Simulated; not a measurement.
A computed series for CoPtO2: pressure series

Take CoPtO$_{2}$ (space group R-3m, No. 166; a = 2.854 Å, c = 17.899 Å (hexagonal axes); non-magnetic) as the base.

Cell and atoms are relaxed at each pressure.

All numbers come from PBE, without spin-orbit coupling.

Candidates:
(a) pressure 3 GPa
(b) pressure 5 GPa
(c) pressure 0.3 GPa
(d) pressure −1 GPa
(e) pressure 10 GPa

For the base:

```
Quantity   Result
---------  ------
c/a ratio   6.272
```

Q: Order them by c/a ratio, highest first.

A: (e) pressure 10 GPa (6.331), (b) pressure 5 GPa (6.303), (a) pressure 3 GPa (6.291), (c) pressure 0.3 GPa (6.274), (d) pressure −1 GPa (6.265)

Load acts through the strain it causes; cell and atoms are relaxed under it. No phonon test of stability was made. Competing high-pressure phases were not computed. Seeded moments were not kept for the base. No Hubbard U is applied and the magnetic state is the run's own (CoPtO2 not spin-polarised; CoPtO2 non-magnetic); other magnetic orders, which need larger cells, were not tried and can change the gap. The base started in P1 and relaxed to R-3m at this level. The final runs are not spin-polarised. An odd electron count without spin: CoPtO2.
